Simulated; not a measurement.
Starting structure for a constructed model of the (0001) surface of wurtzite CdS, Cd-terminated, 2x2 Cd adatom at H3 (bottom of the slab: 2 H on 4 bottom sites).

```xyz
35
Lattice="8.3926 0.0000 0.0000 -4.1963 7.2682 0.0000 0.0000 0.0000 30.5000" Properties=species:S:1:pos:R:3 pbc="T T T"
S      2.0982     1.2114     9.5489
S      6.2945     1.2114     9.5489
S      0.0000     4.8455     9.5489
S      4.1963     4.8455     9.5489
Cd     0.0000     2.4227    10.3925
Cd     4.1963     2.4227    10.3925
Cd    -2.0982     6.0569    10.3925
Cd     2.0982     6.0569    10.3925
S      0.0000     2.4227    12.9634
S      4.1963     2.4227    12.9634
S     -2.0982     6.0569    12.9634
S      2.0982     6.0569    12.9634
Cd     2.0982     1.2114    13.8070
Cd     6.2945     1.2114    13.8070
Cd     0.0000     4.8455    13.8070
Cd     4.1963     4.8455    13.8070
S      2.0982     1.2114    16.3779
S      6.2945     1.2114    16.3779
S      0.0000     4.8455    16.3779
S      4.1963     4.8455    16.3779
Cd     0.0000     2.4227    17.2214
Cd     4.1963     2.4227    17.2214
Cd    -2.0982     6.0569    17.2214
Cd     2.0982     6.0569    17.2214
S      0.0000     2.4227    19.7924
S      4.1963     2.4227    19.7924
S     -2.0982     6.0569    19.7924
S      2.0982     6.0569    19.7924
Cd     2.0982     1.2114    20.6359
Cd     6.2945     1.2114    20.6359
Cd     0.0000     4.8455    20.6359
Cd     4.1963     4.8455    20.6359
H      2.0982     1.2114     8.1289
H      4.1963     4.8455     8.1289
Cd     4.1963     0.0000    22.3711
```

All values below come from PBE (plane waves to 420 eV, PAW).

Set-up: 35 atoms, 14.2 Å thick at the start with caps and adatoms; mesh 3x3x1; 0.025 eV smearing; dipole correction on; 8 atoms held, the rest relaxed; symmetry of the start imposed; no spin, no spin-orbit, no U. Held atoms (counted from 1): 9, 10, 11, 12, 13, 14, 15, 16.

**Question.** Which atoms move most when this structure relaxes, how far, and what energy is gained?

**Answer.** the energy falls by 1.45 eV; 3 Cd–S bonds broke. It is one candidate, not shown to be the stable structure of the face. Moves over a fifth of the largest (Å, atoms counted from 1):

```
atom     Δx     Δy     Δz
----  -----  -----  -----
Cd29  -0.49   0.29   2.02
Cd32   0.15  -0.09  -0.71
Cd30  -0.05   0.10  -0.53
Cd31  -0.11  -0.01  -0.53
```

Path of the relaxation:

```csv
step,E − E_final (eV)
1,1.447
4,0.458
7,0.438
10,0.329
12,0.180
15,0.051
18,0.005
21,0.000
```
